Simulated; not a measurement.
Base system: Nb2O5 (space group C2/m, No. 12; a = 12.8671 Å, b = 3.8203 Å, c = 3.9600 Å, α = 90.00°, β = 90.67°, γ = 90.00°; a cell from a computed database, its experimental status unchecked).

The values are results of PBEsol, no spin-orbit coupling, earlier PAW set, not measurements.

Base values:

```
Item                            Value
----------------------------  -------
Gap between the host's bands  2.19 eV
```

Modification: hole doping at 2.0×10^21 cm⁻³ (0.195 per cell), with a uniform compensating background at fixed cell and a 300 K Fermi–Dirac width.

Question: Estimate the effect on the gap between the host's bands.

Answer: The gap between the host's bands rises by 0.02 eV to 2.21 eV.

Question: Predict the new largest internal atomic displacement.

Answer: The largest internal atomic displacement comes out as 0.012 Å.

Carriers are added with a uniform compensating background; total energy and stress of such cells depend on the potential's zero and are not compared; many-body gap narrowing is missing at this level. No phonon test of stability was made.
